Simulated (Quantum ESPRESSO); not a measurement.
A self-consistent single point of TiAl (P1, 2 atoms in the cell) with Quantum ESPRESSO.

Method of the run: LDA (PZ), GBRV 1.5 ultrasoft (LDA) pseudopotentials (plane waves; Quantum ESPRESSO 7.5).

```yaml
crystal:
  lattice:
    - [2.81075, 0.00000, 0.00000]
    - [0.00000, 2.81075, 0.00000]
    - [0.00000, 0.00000, 4.06642]
  atoms:
    - { symbol: Ti, position: [0.51689, 0.51392, 0.50897] }
    - { symbol: Al, position: [0.98311, 0.98608, 0.99103] }
```

Reference input (self-consistent single point, DFT, LDA (PZ), plane waves, GBRV 1.5 ultrasoft (LDA) pseudopotentials): ecutwfc = 50 Ry; ecutrho = 400 Ry; occupations = smearing; smearing = cold; degauss = 0.0073499 Ry; potentials = {Ti: ti_lda_v1.4.uspp.F.UPF, Al: al_lda_v1.uspp.F.UPF}; K_POINTS = automatic 12 12 8 0 0 0; conv_thr = 1e-10 Ry; mixing_beta = 0.7. This run's input differs from it in these lines:

```diff
@@ -17,3 +17,3 @@
     smearing = 'cold',
-    degauss = 0.0073499,
+    degauss = 0.002205,
 /
@@ -30,3 +30,3 @@
 K_POINTS automatic
-12 12 8  0 0 0
+13 13 9  0 0 0
 CELL_PARAMETERS angstrom
```

Output, abridged:

```
     G-vector sticks info
     --------------------
     sticks:   dense  smooth     PW     G-vecs:    dense   smooth      PW
     Sum         885     437    137                29261    10343    1835

     bravais-lattice index     =            0
     lattice parameter (alat)  =       5.3115  a.u.
     unit-cell volume          =     216.7970 (a.u.)^3
   [... lines left out ...]
    11.9858  12.4927  14.2375  15.0180

     occupation numbers
     1.0000   1.0000   1.0000   1.0000   1.0000   1.0000   1.0000   0.0000
     0.0000   0.0000   0.0000   0.0000

          k = 0.3846 0.1538-0.1536 (  1291 PWs)   bands (ev):

   -45.1188 -21.8742 -21.8318 -21.5084   5.1720   8.4943   9.2141  10.9336
    11.9854  12.4910  14.2302  15.0068

     occupation numbers
     1.0000   1.0000   1.0000   1.0000   1.0000   1.0000   1.0000   0.0000
     0.0000   0.0000   0.0000   0.0000

          k =-0.3846-0.1538-0.1536 (  1291 PWs)   bands (ev):

   -45.1188 -21.8742 -21.8318 -21.5084   5.1740   8.4905   9.2163  10.9377
    11.9693  12.4865  14.2391  15.0222

     occupation numbers
     1.0000   1.0000   1.0000   1.0000   1.0000   1.0000   1.0000   0.0000
     0.0000   0.0000   0.0000   0.0000

   [... 285 blocks of this kind left out ...]

     the Fermi energy is    10.7917 ev

!    total energy              =    -125.94121734 Ry
     estimated scf accuracy    <          9.5E-12 Ry
     smearing contrib. (-TS)   =      -0.00001426 Ry
     internal energy E=F+TS    =    -125.94120309 Ry

     The total energy is F=E-TS. E is the sum of the following terms:
     one-electron contribution =     -57.44567250 Ry
     hartree contribution      =      33.59935341 Ry
     xc contribution           =     -22.16510478 Ry
     ewald contribution        =     -79.92977922 Ry

     convergence has been achieved in  11 iterations

     negative rho (up, down):  3.582E-05 0.000E+00

     Forces acting on atoms (cartesian axes, Ry/au):

     atom    1 type  1   force =    -0.01562596   -0.01294062   -0.01500301
     atom    2 type  2   force =     0.01562596    0.01294062    0.01500301

     Total force =     0.035685     Total SCF correction =     0.000006

     negative rho (up, down):  3.582E-05 0.000E+00
          total   stress  (Ry/bohr**3)                   (kbar)     P=      -50.90
  -0.00036196   0.00001384   0.00003829          -53.25        2.04        5.63
   0.00001384  -0.00035697   0.00003172            2.04      -52.51        4.67
   0.00003829   0.00003172  -0.00031904            5.63        4.67      -46.93

   JOB DONE.
```

The run converged in 11 iterations. Against the reference run the free energy goes up by 1.5 meV/atom, the pressure moves little (-5.13 to -5.09 GPa) and the largest force goes from 0.660 to 0.649 eV/Å.

The starting cell comes from a database of computed structures (which also holds hypothetical and non-ambient phases and stackings), without a prior relaxation at this level. Its atoms were displaced at random from the sites of space group no. 123. Spin polarisation is off. With a pressure of about -5 GPa the cell is away from its equilibrium volume at this level.

Cost on one core of a shared machine: roughly 70 s.
